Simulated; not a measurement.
For rock-salt BeS (model structure), rVV10 (PAW) gives:

```
Quantity                                Result
------------------------------  --------------
equilibrium lattice constant a         4.667 Å
enthalpy of formation           -0.516 eV/atom
```

Q: What does r²SCAN+rVV10 (PAW) give for the same quantities?

A: 
- lattice constant a: 4.625 Å (shrinks by 0.9 %)
- formation enthalpy: -0.638 eV/atom (moves by -0.122 eV/atom)

Changes are worked out from the printed values.

Unless a cell is named, each level is at its own relaxed cell (rVV10 12.70, r²SCAN+rVV10 12.37 Å³/atom).

The program's density-functional and Hartree–Fock values are scalar-relativistic unless marked +SOC, with PAW data made under PBE.

A model structure was made by putting elements into a prototype or built by hand; it is no filed structure, need not be a known phase, and can be a saddle point held by its symmetry.
